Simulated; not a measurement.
Consider BAsO4 (space group I-4, No. 82; a = 4.5107 Å, c = 6.7987 Å). Axes: x, y, z lie along a, b, c of the conventional cell.

One thing is altered: uniaxial stress, 1 GPa compression along x; all other stress components relax to zero.

Levels (PAW): PBEsol (420 eV, no SOC); r2SCAN (500 eV, without spin-orbit coupling); HSE06 (420 eV, no spin-orbit coupling).

One geometry, relaxed with PBEsol, under each level:

```json
[
 {"level": "PBEsol", "band gap": "4.60 eV", "lowest conduction level above the VBM at special points": "Γ 4.60 eV; L₂ 5.62 eV; V₂ 5.63 eV; A 5.68 eV", "pressure": "0.33 GPa"},
 {"level": "r2SCAN", "band gap": "5.32 eV", "lowest conduction level above the VBM at special points": "Γ 5.32 eV; L₂ 6.42 eV; V₂ 6.42 eV; A 6.48 eV", "pressure": "-2.22 GPa"},
 {"level": "HSE06", "band gap": "(withheld)", "lowest conduction level above the VBM at special points": "(withheld)", "pressure": "–"}
]
```

**Question.** Give the withheld HSE06 results.

**Answer.** 
- HSE06, band gap: 6.66 eV
- HSE06, lowest conduction level above the VBM at special points: Γ 6.66 eV; L₂ 7.84 eV; V₂ 7.84 eV

Single points use the geometry relaxed with PBEsol. Their cutoffs differ, which shifts pressures a little. HSE06 was sampled on its mesh, a few special points and the semilocal edge points, so its gap is an upper bound. Load acts through the strain it causes; cell and atoms are relaxed under it. Stability under load was not tested beyond the relaxation. Labels are those of the standard path for the cell's own space group.
